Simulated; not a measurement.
Take KI in the rock salt structure (space group Fm-3m, No. 225; a = 7.006 Å) as the base. Axes: x, y, z lie along the cube axes.

Computed with DFT with PBEsol, PAW potentials and a 420 eV plane-wave cutoff, no SOC.

Base values:

* **Valence-band top at Γ**: 0.00, 0.00, 0.00 eV
* **Gap character**: direct at Γ

Modification: a pure shear with ε_xy = ε_yx = 0.0143, atoms relaxed at fixed cell.

Problem. What happens to the energy relative to the base, stress, valence-band top at Γ and gap character?

Solution. The energy goes up by 0.4 meV/atom; the stress (xx, yy, zz, yz, xz, xy; compression positive) comes out as (0.01, 0.01, 0.00, 0.00, 0.00, -0.10) GPa; the valence-band top at Γ (three highest levels, from the VBM) goes from 0.00, 0.00, 0.00 eV to 0.00, -0.04, -0.08 eV; the gap character is still direct at Γ.

Spin-orbit coupling, missing from the scalar runs, can matter with I. The cells carry an imposed strain or load. No phonon test of stability was made. Labels are those of the standard path for the cell's own space group.
